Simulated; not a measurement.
Surface energy of the (21-31) surface of hcp Be in its 1x1 cell, outermost plane spacing 0.12 Å in the ideal cut, worked from total energies, which count from the potentials' own zero.

Level of theory: LDA, at the PBE geometry (plane waves to 420 eV, PAW).

Slab: 30 atoms, 10.3 Å thick at the start (thin: gaps and levels are the slab's own); k 9x7x1, smearing 0.1 eV, dipole-corrected; single point; on the structure that PBE left under its start's symmetry; no spin, no spin-orbit, no U.

| quantity | value |
|---|---|
| slab, Be30 | -2639.7947 eV |
| bulk cell, Be2, on the slab's in-plane mesh | -176.4571 eV |
| area of one face | 21.810 Å² |

### Question
What surface energy follows, as the mean over the slab's two faces?

### Answer
the slab holds N = 15 bulk cells, so E(slab) − N·E(bulk) = 7.062 eV. Divided by 2A = 43.62 Å² this is 161.9 meV/Å², and with 1 eV/Å² = 16.02 J/m², γ = 2.59 J/m².
